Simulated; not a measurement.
Start of a relaxation of (Si,Ge) alloy cell GeSi2 (diamond start), prepared with a machine-learned potential:

```yaml
crystal:
  lattice:
    - [0.00039, 8.35014, 8.35022]
    - [8.34936, 0.00076, 8.34985]
    - [8.34966, 8.35007, 0.00046]
  atoms:
    - { symbol: Ge, position: [0.00019, 0.00093, 0.00501] }
    - { symbol: Si, position: [0.99715, 0.00600, 0.33207] }
    - { symbol: Ge, position: [0.99676, 0.99818, 0.66374] }
    - { symbol: Si, position: [0.99789, 0.33252, 0.00535] }
    - { symbol: Si, position: [0.99781, 0.33409, 0.33213] }
    - { symbol: Ge, position: [0.99574, 0.33961, 0.66341] }
    - { symbol: Si, position: [0.99677, 0.66414, 0.00058] }
    - { symbol: Si, position: [0.99581, 0.66520, 0.33557] }
    - { symbol: Si, position: [0.99640, 0.66959, 0.66975] }
    - { symbol: Si, position: [0.33338, 0.00093, 0.99992] }
    - { symbol: Si, position: [0.32977, 0.00394, 0.32744] }
    - { symbol: Ge, position: [0.33935, 0.99771, 0.66867] }
    - { symbol: Ge, position: [0.33101, 0.33201, 0.99831] }
    - { symbol: Ge, position: [0.32972, 0.33692, 0.33698] }
    - { symbol: Si, position: [0.33938, 0.33047, 0.66613] }
    - { symbol: Si, position: [0.33538, 0.66961, 0.99863] }
    - { symbol: Ge, position: [0.33667, 0.66343, 0.32982] }
    - { symbol: Ge, position: [0.33125, 0.66406, 0.67142] }
    - { symbol: Si, position: [0.66456, 0.99799, 0.99928] }
    - { symbol: Si, position: [0.67262, 0.99629, 0.33566] }
    - { symbol: Si, position: [0.66725, 0.00095, 0.66640] }
    - { symbol: Si, position: [0.67092, 0.33539, 0.99781] }
    - { symbol: Si, position: [0.66879, 0.33194, 0.33349] }
    - { symbol: Si, position: [0.66652, 0.33205, 0.66626] }
    - { symbol: Ge, position: [0.66712, 0.66635, 0.00012] }
    - { symbol: Si, position: [0.67335, 0.66458, 0.33028] }
    - { symbol: Ge, position: [0.66819, 0.66612, 0.66675] }
    - { symbol: Si, position: [0.08558, 0.08682, 0.08630] }
    - { symbol: Si, position: [0.08272, 0.08706, 0.41076] }
    - { symbol: Ge, position: [0.08283, 0.08293, 0.74914] }
    - { symbol: Si, position: [0.07725, 0.41747, 0.08590] }
    - { symbol: Si, position: [0.07784, 0.41974, 0.41253] }
    - { symbol: Ge, position: [0.08473, 0.41811, 0.75254] }
    - { symbol: Ge, position: [0.08482, 0.74451, 0.08470] }
    - { symbol: Ge, position: [0.07893, 0.75249, 0.41767] }
    - { symbol: Si, position: [0.07886, 0.74662, 0.75507] }
    - { symbol: Si, position: [0.41796, 0.07857, 0.08241] }
    - { symbol: Ge, position: [0.42082, 0.07964, 0.41284] }
    - { symbol: Si, position: [0.42042, 0.08423, 0.75291] }
    - { symbol: Ge, position: [0.41982, 0.41876, 0.08034] }
    - { symbol: Si, position: [0.42348, 0.41145, 0.42040] }
    - { symbol: Si, position: [0.42153, 0.41227, 0.74651] }
    - { symbol: Si, position: [0.41590, 0.75501, 0.07817] }
    - { symbol: Ge, position: [0.42104, 0.75234, 0.41375] }
    - { symbol: Si, position: [0.41773, 0.74666, 0.75423] }
    - { symbol: Ge, position: [0.74370, 0.08539, 0.08478] }
    - { symbol: Si, position: [0.75038, 0.08425, 0.41688] }
    - { symbol: Si, position: [0.74384, 0.08464, 0.75168] }
    - { symbol: Si, position: [0.75176, 0.41321, 0.08574] }
    - { symbol: Si, position: [0.75048, 0.41667, 0.41621] }
    - { symbol: Si, position: [0.74471, 0.41517, 0.75161] }
    - { symbol: Si, position: [0.75121, 0.75072, 0.08360] }
    - { symbol: Si, position: [0.75145, 0.74970, 0.41394] }
    - { symbol: Si, position: [0.75048, 0.75454, 0.74843] }
```

Calculation: PBE (plane waves to 420 eV, PAW). Scalar-relativistic, without spin–orbit coupling. Its k-point mesh 2×2×2 shifted by 0.5, 0.5, 0.5, Fermi–Dirac width 0.01 eV.

Held fixed: nothing of the cell; free forces relaxed under 0.03 eV/Å.

What does it relax into, and how much energy is released?

The energy falls by 0.083 eV, and the end has space group P1.

```yaml
crystal:
  lattice:
    - [-0.02085, 8.32405, 8.32446]
    - [8.32381, -0.02078, 8.32439]
    - [8.32341, 8.32358, -0.02038]
  atoms:
    - { symbol: Ge, position: [0.00053, 0.00087, 0.00312] }
    - { symbol: Si, position: [0.99816, 0.00443, 0.33187] }
    - { symbol: Ge, position: [0.99742, 0.99843, 0.66487] }
    - { symbol: Si, position: [0.99856, 0.33187, 0.00451] }
    - { symbol: Si, position: [0.99865, 0.33390, 0.33260] }
    - { symbol: Ge, position: [0.99652, 0.33718, 0.66379] }
    - { symbol: Si, position: [0.99765, 0.66493, 0.99964] }
    - { symbol: Si, position: [0.99668, 0.66472, 0.33520] }
    - { symbol: Si, position: [0.99722, 0.66922, 0.66930] }
    - { symbol: Si, position: [0.33326, 0.00057, 0.99997] }
    - { symbol: Si, position: [0.33097, 0.00257, 0.32939] }
    - { symbol: Ge, position: [0.33724, 0.99738, 0.66907] }
    - { symbol: Ge, position: [0.33187, 0.33135, 0.99865] }
    - { symbol: Ge, position: [0.33101, 0.33602, 0.33563] }
    - { symbol: Si, position: [0.33785, 0.33140, 0.66586] }
    - { symbol: Si, position: [0.33543, 0.66931, 0.99783] }
    - { symbol: Ge, position: [0.33553, 0.66413, 0.33063] }
    - { symbol: Ge, position: [0.33183, 0.66461, 0.67073] }
    - { symbol: Si, position: [0.66491, 0.99834, 0.99915] }
    - { symbol: Si, position: [0.67009, 0.99736, 0.33511] }
    - { symbol: Si, position: [0.66683, 0.00086, 0.66617] }
    - { symbol: Si, position: [0.66948, 0.33518, 0.99798] }
    - { symbol: Si, position: [0.66770, 0.33207, 0.33364] }
    - { symbol: Si, position: [0.66656, 0.33268, 0.66621] }
    - { symbol: Ge, position: [0.66710, 0.66658, 0.99997] }
    - { symbol: Si, position: [0.67153, 0.66535, 0.33139] }
    - { symbol: Ge, position: [0.66731, 0.66652, 0.66607] }
    - { symbol: Si, position: [0.08530, 0.08540, 0.08537] }
    - { symbol: Si, position: [0.08342, 0.08585, 0.41233] }
    - { symbol: Ge, position: [0.08352, 0.08341, 0.74948] }
    - { symbol: Si, position: [0.07864, 0.41770, 0.08518] }
    - { symbol: Si, position: [0.07943, 0.41956, 0.41392] }
    - { symbol: Ge, position: [0.08469, 0.41802, 0.75208] }
    - { symbol: Ge, position: [0.08484, 0.74547, 0.08451] }
    - { symbol: Ge, position: [0.07901, 0.75191, 0.41809] }
    - { symbol: Si, position: [0.08008, 0.74741, 0.75327] }
    - { symbol: Si, position: [0.41772, 0.07930, 0.08366] }
    - { symbol: Ge, position: [0.41962, 0.08056, 0.41420] }
    - { symbol: Si, position: [0.41942, 0.08415, 0.75190] }
    - { symbol: Ge, position: [0.41970, 0.42002, 0.08020] }
    - { symbol: Si, position: [0.42069, 0.41336, 0.41940] }
    - { symbol: Si, position: [0.41998, 0.41353, 0.74749] }
    - { symbol: Si, position: [0.41520, 0.75331, 0.07967] }
    - { symbol: Ge, position: [0.41980, 0.75247, 0.41405] }
    - { symbol: Si, position: [0.41662, 0.74831, 0.75392] }
    - { symbol: Ge, position: [0.74578, 0.08481, 0.08471] }
    - { symbol: Si, position: [0.75015, 0.08404, 0.41728] }
    - { symbol: Si, position: [0.74559, 0.08471, 0.75088] }
    - { symbol: Si, position: [0.75142, 0.41331, 0.08517] }
    - { symbol: Si, position: [0.75052, 0.41617, 0.41674] }
    - { symbol: Si, position: [0.74681, 0.41512, 0.75187] }
    - { symbol: Si, position: [0.75126, 0.75084, 0.08428] }
    - { symbol: Si, position: [0.75130, 0.75030, 0.41371] }
    - { symbol: Si, position: [0.75162, 0.75314, 0.74828] }
```
